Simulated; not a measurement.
Where the default PAW files enter, the runs use the earlier of the program's two default sets.

Tunnelling through a barrier is set by its complex band structure: the current falls as exp(−2κd) with the smallest κ.

```xyz
2
Lattice="3.8700 0.0000 0.0000 0.0000 5.4730 0.0000 1.9350 -2.7365 1.9350" Properties=species:S:1:pos:R:3 pbc="T T T"
Al     0.0000     0.0000     0.0000
P      1.9350     4.1047     0.0000
```

Space group of this cell: F-43m, zinc blende. The cell is taken as given.

Transport runs along the normal of the first two printed cell vectors, the (110) plane of the conventional cell.

The gap is the functional's own, uncorrected, and κ follows it; spin-orbit coupling is left out. Mid-gap means the computed energy nearest the middle.

Problem. Estimate the band gap and the smallest decay constant κ at mid-gap that r2SCAN returns for this system.

Solution. Gap 1.92 eV on a 16×16×16 mesh; κ = 0.169 1/Å, at the zone centre.
